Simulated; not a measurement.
The starting structures come from a database of crystals and need not be the phases stable at ambient conditions.

By PBEsol, the system below comes out a metal.

Crystal: Ti₂N (I4_1/amd, anti-anatase, not sure to be the ambient phase, 6 atoms a cell, 12.6 Å³ an atom, -5 GPa at this level); planes in its conventional cell.

The numbers are results of PBEsol (plane waves, PAW), not measurements.

Ballistic conductance counts the channels of both spins, as a mean over 0.1 eV about the Fermi level; spin-orbit coupling is left out.

| plane | area (Å²) | G/A (10¹⁵ S/m²) |
|---|---|---|
| (110) | 25.9 | 0.46 |
| (001) | 17.1 | ___ |

Question: Some entries are withheld; supply them.

Answer: 
- (001), G/A (10¹⁵ S/m²): 0.35
